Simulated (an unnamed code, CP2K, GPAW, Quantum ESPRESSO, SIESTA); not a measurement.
**One structure in several programs: NbRu (P1, 2 atoms in the cell)**

Self-consistent single point.

```yaml
crystal:
  lattice:
    - [3.05347, 0.00000, 0.00000]
    - [0.00000, 3.05347, 0.00000]
    - [0.00000, 0.00000, 3.42502]
  atoms:
    - { symbol: Nb, position: [0.00173, 0.00592, 0.99723] }
    - { symbol: Ru, position: [0.49827, 0.49408, 0.50277] }
```

Shared settings, as the unnamed code writes them: kpoints.mp_grid.grid = 8 8 7; scf.occupations.method = fermi_dirac; scf.occupations.width = 0.0073 Ry. Potentials and cutoffs stand in the table.

```csv
code,model,pressure (GPa),largest force (eV/Å),cutoff
GPAW,"LDA (Perdew-Wang 92), GPAW PAW datasets LDA (gpaw-data 1.0.1)",-13.12,0.126,600 eV
SIESTA,"LDA PW92, numerical atomic orbitals DZP, PseudoDojo LDA standard norm-conserving potentials (rewritten from UPF to PSML)",-13.28,0.171,grid 350 Ry
unnamed code,"LDA (PW92), PAW files made with PBE",-12.09,0.135,default
Quantum ESPRESSO,"LDA (PZ), GBRV 1.5 ultrasoft (LDA) pseudopotentials",-12.19,0.136,40 Ry
CP2K,"LDA (Pade form), GPW, DZVP-MOLOPT-SR-GTH basis, GTH-PADE potentials (GTH_POTENTIALS)",-20.98,0.112,grid 500 Ry
```

On the unnamed code's run: spin polarisation is off.

The spread over the programs that give each value: pressure within 8.89 GPa; largest force within 0.059 eV/Å.

SIESTA and CP2K use small atom-centred bases, whose incompleteness enters pressures, forces and empty levels differently from a plane-wave cutoff. The unnamed code's pressure is given at a fixed set of plane waves, as the other plane-wave codes print theirs; with its correction for the finite basis it is -11.99 GPa. The same LDA comes in different parametrisations, which differ slightly. In the pressure, SIESTA (by 1.09) and CP2K (by 8.79) lie more than 1 GPa from the median of the plane-wave programs.

The starting cell comes from a database of computed structures (which also holds hypothetical and non-ambient phases and stackings), without a prior relaxation at this level. Its atoms were displaced at random from the sites of space group no. 123.

Left out of this page: Elk (not drawn, or without a comparable value).

Keys are those of the unnamed code.
